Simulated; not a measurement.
Input for a four-layer indium slab alone, frozen as in its stack with MoS2 (a hypothetical close-packed film, not a cut of indium's own tetragonal crystal):

Input:
```yaml
crystal:
  lattice:
    - [3.153981838, 0.0, 0.0]
    - [-1.576990919, 2.731428395, 0.0]
    - [0.0, 0.0, 32.161]
  atoms:
    - { symbol: In, position: [0.333333333, 0.666666667, 0.469489235] }
    - { symbol: In, position: [0.666666667, 0.333333333, 0.562582994] }
    - { symbol: In, position: [0.0, 0.0, 0.65718141] }
    - { symbol: In, position: [0.333333333, 0.666666667, 0.750325121] }
  symmetry: { detect: true }
basis:
  ecutwfc: 420
  ecutrho_ratio: 4
  xc_grid: 2
kpoints:
  mp_grid: { grid: [15, 15, 1] }
hamiltonian:
  xc: pbe
  dispersion: none
  pseudopotentials: { kind: paw }
scf:
  n_extra_bands: 16
  occupations: { method: fermi_dirac, width: 0.05 }
output:
  forces: true
  eigenvalues: true
efield:
  axis: 3
  dipole_correction: true
```

Level of theory: PBE (plane waves to 420 eV, PAW). Scalar-relativistic, without spin–orbit coupling. Its k-point mesh 15×15×1, Fermi–Dirac width 0.05 eV. A dipole correction is on.

**Question.** Write the closing report of this run, without the band table and long remarks, to eight decimals at most.

**Answer.** 
```
SCF converged after 7 iterations
Free energy (F): -22390.887483 eV
Harris-Foulkes:  -22390.887483 eV  (|F-HF|=3.70e-9)
Internal energy: -22390.868233 eV  (E = F + TS)
E sigma→0 (E₀):  -22390.877858 eV
Entropy (-TS):   -0.019250 eV (-4.812 meV/atom)
Fermi energy:    1.502069 eV
Dipole field:    D = 0.000002 V/Å  (p = 0.000002 e·Å, saw-weighted, corrected)
Work function:   Φ+ = 3.8368 eV   Φ− = 3.8369 eV
Levels:          The Fermi level and band energies are counted from a zero that moves with the ramp; work functions are not
--- Per-component energies (eV) ---
  E_band       = -549.455936
  E_kinetic    = 965.826319
  E_local      = -65581.566637  (includes V_loc(G=0)·N_el)
  E_nonlocal   = 1464.085309
  E_hartree    = 32098.714955
  E_xc         = -863.942903
  E_vxc        = -399.791782  (∫ρ·V_xc dr)
  E_paw        = -16608.274517  (= ΣΔE_a)
  E_vpaw       = -1195.425155  (= ΣTr[D̂ρ^β])
  E_aug_tail   = 0.000104  (compensation charges beyond the density's cutoff)
  E_efield     = 0.000000  (sawtooth field / dipole correction)
  E_vefield    = 0.000000  (∫n·V_field dr)
  E_ewald      = 26134.289136
  E_smearing   = -0.019250  (= −TS)
  E_closure    = 0.000000  (closes the sum)
  Σ components = -22390.887483   (vs F -22390.887483, Δ=0.00e0)
--- Forces (eV/Å), atoms counted from 1 ---
  atom   1  In     0.00000000     0.00000000     0.00917013
  atom   2  In     0.00000000     0.00000000    -0.00211348
  atom   3  In     0.00000000    0.00000000     0.00367612
  atom   4  In    0.00000000    0.00000000    -0.01073343
  max |Σ_I F_I| component: 6.60e-7 eV/Å
```

Cost: around 29 core-seconds (rough).
